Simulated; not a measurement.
**By hand: formation energy of BaSn2 (P-3m1) from the elements**

Subject: the formation energy of BaSn2 (P-3m1) from the elements. Reaction: 2 Sn (white tin) + Ba (bcc) → BaSn2 (P-3m1). Negative: the products are lower in energy. The value is per atom of the solid.

BaSn2 (P-3m1), 3 atoms in the cell; this is a cell whose start was taken from, or built on, an entry of a structure database, and that this text hasn't matched to a measured one. Conventional cell: a = b = 4.756 Å, c = 5.584 Å, α = β = 90.00°, γ = 120.00°.

Setting: static, neutral cells (PAW) whose structures rest at the PBE level. The program runs with its default PAW set. Other levels take these structures. The lattices are those relaxed with PBE, so at other levels the solids can be strained, which adds to the spread. A dispersion term (D3(BJ), or D4 for r2SCAN) was computed beside these levels and is taken off wherever the name lacks it. Spin-orbit coupling is left out.

Total energies of the cells in eV, at zero smearing width. They compare only within one column; the weights balance every element.

```json
[
 {"cell": "BaSn2 (P-3m1)", "atoms": "3", "weight": "+1", "PBE": "-17999.76215", "LDA": "-17540.53041"},
 {"cell": "Sn (white tin)", "atoms": "2", "weight": "−1", "PBE": "-12048.34329", "LDA": "-11759.00644"},
 {"cell": "Ba (bcc)", "atoms": "1", "weight": "−1", "PBE": "-5949.53911", "LDA": "-5779.53735"}
]
```

PBE: (-17999.76215) − (-12048.34329) − (-5949.53911) = -1.880 eV; dividing by 3 atoms gives -0.63 eV/atom.

LDA: (-17540.53041) − (-11759.00644) − (-5779.53735) = -1.987 eV; dividing by 3 atoms gives -0.66 eV/atom.

What follows from the PBE value: A formula unit of BaSn2 has 3 atoms, so it forms with -0.6266 × 3 = -1.880 eV, or -181.4 kJ/mol at 96.485 kJ/mol per eV.
